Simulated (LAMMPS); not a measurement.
Molecular dynamics of a melt of Cu (fcc) with 75 % of Cu sites Ni, 2048 atoms, cooled from 2290 K to 300 K at 1e+14 K/s, at zero pressure.

Model: classical MD, pair style eam, the elements' _smf7.eam files (smf7) (LAMMPS).

| Property | Value |
|---|---|
| state found | glass |
| density | 8.40 g/cm³ (one sample) |
| volume per atom | 11.8 Å³ (one sample) |
| enthalpy per atom | -4.021 eV (one sample) |
| first peak of g(r), Cu-Ni | 2.52 Å, height 4.2 |
| coordination number of Cu by Ni | 9.2 (counted to 3.34 Å) |
| coordination number of Ni by Cu | 3.06 (counted to 3.34 Å) |
| first peak of g(r), Ni-Ni | 2.46 Å, height 5.5 |
| coordination number of Ni by Ni | 9.8 (counted to 3.26 Å) |
| first peak of g(r), Cu-Cu | 2.50 Å, height 5.7 |
| coordination number of Cu by Cu | 4.15 (counted to 3.46 Å) |
| most common Cu-Ni-Ni angle | in the 3° bin centred on 58.5° (mean of all 98°) |
| most common Ni-Ni-Ni angle | in the 3° bin centred on 58.5° (mean of all 96°) |
| most common Cu-Ni-Cu angle | in the 3° bin centred on 58.5° (mean of all 93°) |
| mean frequency of the velocity spectrum | 5.7 THz |
| glass transition from the energy curve (two-line fit) | about 1050 K |
| glass transition from the volume curve (two-line fit) | about 1160 K |
| cost | about 3 core-minutes (a rough figure) |

Potential: the _smf7.eam files of the LAMMPS distribution; the Cu file's header cites Foiles, Phys Rev B 32, 7685 (1985).

| q (1/Å) | number structure factor |
|---|---|
| 0.6800 | 0.012 |
| 0.8800 | 0.021 |
| 1.080 | 0.006 |
| 1.280 | 0.006 |
| 1.480 | 0.024 |
| 1.680 | 0.012 |
| 1.880 | 0.013 |
| 2.080 | 0.061 |
| 2.280 | 0.074 |
| 2.480 | 0.200 |
| 2.680 | 0.903 |
| 2.880 | 2.12 |
| 3.080 | 2.87 |
| 3.280 | 2.45 |
| 3.480 | 1.40 |
| 3.680 | 0.649 |
| 3.880 | 0.423 |
| 4.080 | 0.398 |
| 4.280 | 0.399 |
| 4.480 | 0.464 |
| 4.680 | 0.613 |
| 4.880 | 0.856 |
| 5.080 | 1.17 |
| 5.280 | 1.42 |
| 5.480 | 1.47 |
| 5.680 | 1.38 |
| 5.880 | 1.27 |
| 6.080 | 1.16 |
| 6.280 | 1.00 |
| 6.480 | 0.825 |
| 6.680 | 0.693 |
| 6.880 | 0.651 |
| 7.080 | 0.698 |
| 7.280 | 0.815 |
| 7.480 | 0.980 |
| 7.680 | 1.15 |
| 7.880 | 1.25 |
| 8.080 | 1.26 |
| 8.280 | 1.20 |
| 8.480 | 1.11 |
| 8.680 | 1.02 |
| 8.880 | 0.951 |
| 9.080 | 0.897 |
| 9.280 | 0.859 |
| 9.480 | 0.843 |
| 9.680 | 0.859 |
| 9.880 | 0.913 |
| 10.08 | 0.992 |
| 10.28 | 1.07 |
| 10.48 | 1.13 |
| 10.68 | 1.14 |
| 10.88 | 1.12 |
| 11.08 | 1.07 |
| 11.28 | 1.01 |
| 11.48 | 0.963 |
| 11.68 | 0.929 |
| 11.88 | 0.913 |
